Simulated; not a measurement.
# Phonons of cubic perovskite BaTiO3 at temperature

Method: the stochastic self-consistent harmonic approximation in a 2×2×2 supercell, PBEsol. The cell was generated from a structure type, relaxed within its symmetry, and need not be the phase found at ambient conditions. The cell is strained by -1.0 % in length from its relaxed static size. Melting and transitions to other phases are not modelled. No magnetic order is allowed for. Frequencies in cm⁻¹ at q = (0.00, 0.00, 0.50) (fractions of the primitive reciprocal vectors), each column in ascending order, rows equal in every column written once; i marks an imaginary mode. The auxiliary (Gaussian) frequencies are positive by construction; the free-energy Hessian decides stability.

```tsv
harmonic	Gaussian 100 K	Hessian 100 K	Gaussian 300 K	Hessian 300 K	Gaussian 800 K	Hessian 800 K
46i	117	116	118	116	121	118
115	144	140	164	158	168	162
115	144	140	164	158	182	174
160	162	160	164	161	182	174
209	227	224	239	233	268	253
295	300	296	304	295	311	296
329	331	330	333	330	339	332
340	340	339	341	339	346	340
457	471	468	477	472	488	475
531	534	529	535	525	533	518
693	702	689	704	681	709	669
```

```json
{
  "pressure at 100 K in this cell": "7.52 ± 0.02 GPa",
  "pressure at 300 K in this cell": "8.31 ± 0.02 GPa",
  "pressure at 800 K in this cell": "10.61 ± 0.04 GPa",
  "pressure near 100 K by path-integral sampling of the fitted surface": "7.60 GPa",
  "pressure near 300 K by path-integral sampling of the fitted surface": "8.52 GPa",
  "pressure near 800 K by path-integral sampling of the fitted surface": "11.10 GPa",
  "static_pressure": "5.81 GPa"
}
```

Over all wave vectors of the supercell the softest harmonic mode is 120i cm⁻¹ at q = (0.00, 0.00, 0.00); the softest of the Hessian is 116 cm⁻¹ at q = (0.00, 0.50, 0.50) at 100 K (error under 1; the run's verdict: stable), 116 cm⁻¹ at q = (0.00, 0.50, 0.50) at 300 K (error under 1; the run's verdict: stable), 118 cm⁻¹ at q = (0.00, 0.50, 0.50) at 800 K (error under 1; the run's verdict: stable). A stable verdict is local, and a supercell this small can stiffen soft modes, so the symmetric phase can look stable where the real crystal is distorted.
